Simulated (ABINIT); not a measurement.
How far to go with shifted k-point meshes: BN (P3m1, 4 atoms in the cell)

```
CELL_PARAMETERS angstrom
      1.24574    -2.15768     0.00000
      1.24574     2.15768     0.00000
      0.00000     0.00000     6.62670
ATOMIC_POSITIONS crystal
  B  0.33333 0.66667 0.25755
  B  0.66667 0.33333 0.75000
  N  0.66667 0.33333 0.25000
  N  0.33333 0.66667 0.75000
```

Method: PBE, norm-conserving pseudopotentials (PseudoDojo nc-sr-05 PBE standard) (plane waves; ABINIT 10.0.3).

Base settings: pseudos = [B.upf, N.upf]; ecut = 1143 eV; occopt = 3; tsmear = 0.01 eV; ngkpt = 7 7 2; nshiftk = 1; shiftk = 0 0 0; potentials = PseudoDojo nc-sr-05 PBE standard; nband = 13; kptopt = 1.

In this ladder: shiftk = 0.5 0.5 0.5.

Only quantities that move along the ladder and can be compared are tabulated.

The count of work is k-points × plane waves × bands × iterations; it is no time. Core times come from one kind of shared machine, to one figure; runs under 30 s give none.

The starting cell has typed, rounded lattice constants, without a prior relaxation at this level. Its lattice was rescaled by up to half a per cent. One atom was moved a little off its site on purpose. In the base run, with a pressure of about 7 GPa the cell is away from its equilibrium volume at this level. A gap is left out here, as mesh or smearing make it unsure.

| ngkpt | free energy less the last step's (meV/atom) | pressure (GPa) | largest difference of a force vector from the last step's (eV/Å) | count of work / last | core time / last (rough) |
|---|---|---|---|---|---|
| 3 3 1 | -39.50 | 5.95 | 0.029 | 0.0051 | – |
| 4 4 2 | -3.19 | 6.74 | 0.004 | 0.012 | – |
| 5 5 2 | -1.32 | 6.70 | 0.001 | 0.018 | – |
| 6 6 2 | -0.24 | 6.72 | 0.001 | 0.025 | 0.03 |
| 7 7 3 | -0.05 | 6.72 | 0.000 | 0.053 | 0.03 |
| 8 8 3 | -0.01 | 6.72 | 0.000 | 0.067 | 0.07 |
| 9 9 3 | -0.01 | 6.72 | 0.000 | 0.084 | 0.05 |
| 11 11 4 | 0.00 | 6.72 | 0.000 | 0.16 | 0.2 |
| 13 13 5 | 0.00 | 6.72 | 0.000 | 0.28 | 0.3 |
| 14 14 5 | 0.00 | 6.72 | 0.000 | 0.30 | 0.3 |
| 18 18 6 | 0.00 | 6.72 | 0.000 | 0.62 | 0.4 |
| 22 22 7 | 0.00 | 6.72 | 0.000 | 1.0 | 1 |

Coarsest ngkpt that holds the forces within 0.02 eV/Å of the last step, with all finer ones: 4 4 2, at 0.012 of the last step's count of work; the step before is off by 0.029 eV/Å.

Coarsest ngkpt that holds the pressure within 0.1 GPa of the last step, with all finer ones: 4 4 2, at 0.012 of the last step's count of work; the step before is off by 0.77 GPa.

Coarsest ngkpt that holds the free energy within 1 meV/atom of the last step, with all finer ones: 6 6 2, at 0.025 of the last step's count of work and about 0.03 of the last step's time; the step before is off by 1.3 meV/atom.
